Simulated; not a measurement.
Level of theory: PBE (plane waves to 420 eV, PAW).

Plane-averaged electrostatic potential energy along the normal (the smooth potential of the PAW method, whose wells at the atomic planes depend on the PAW potentials and are far shallower than the all-electron ones), in eV from the Fermi level, for a constructed model of the (0001) surface of hcp Zr (in the relaxation the top Zr plane sank inwards by 0.74 Å), a layer of Os in place of the second plane (bottom of the slab: a bare face, its two planes held):

(z (Å), V (eV)): (3.77, 4.19); (4.06, 4.19); (4.35, 4.18); (4.64, 4.17); (4.93, 4.15); (5.22, 4.10); (5.51, 4.02); (5.80, 3.87); (6.09, 3.59); (6.38, 3.09); (6.67, 2.20); (6.96, 0.64); (7.25, -2.10); (7.54, -7.18); (7.83, -13.77); (8.12, -17.80); (8.41, -16.90); (8.70, -11.51); (8.99, -4.82); (9.28, -0.92); (9.57, -0.06); (9.86, -1.91); (10.15, -7.09); (10.44, -13.82); (10.73, -17.72); (11.02, -16.56); (11.31, -11.00); (11.60, -4.46); (11.89, -0.87); (12.18, -0.18); (12.47, -2.13); (12.76, -7.33); (13.05, -13.96); (13.34, -17.67); (13.63, -16.38); (13.92, -10.76); (14.21, -4.25); (14.50, -0.68); (14.79, 0.06); (15.08, -1.68); (15.37, -6.51); (15.66, -13.29); (15.95, -17.66); (16.24, -17.06); (16.53, -11.89); (16.82, -5.59); (17.11, -2.85); (17.40, -5.24); (17.69, -10.26); (17.98, -14.06); (18.27, -14.44); (18.56, -11.27); (18.85, -6.84); (19.14, -5.05); (19.43, -9.11); (19.72, -15.10); (20.01, -18.08); (20.30, -15.98); (20.59, -9.99); (20.88, -3.90); (21.17, -0.43); (21.46, 1.46); (21.75, 2.54); (22.04, 3.15); (22.33, 3.49); (22.62, 3.68); (22.91, 3.78); (23.20, 3.84); (23.49, 3.87); (23.78, 3.88); (24.07, 3.89); (24.36, 3.90)

Model: 6-atom slab, 12.6 Å thick at the start, 13x13x1 mesh, Fermi-Dirac 0.1 eV, dipole correction, 2 atoms held, the rest relaxed; start symmetry kept, larger cells not searched; no spin, no spin-orbit, no U. It is one candidate, not shown to be the stable structure of the face.

The vacuum level lies 3.90 eV above the Fermi level over the top face and 4.20 eV above it under the bottom face.
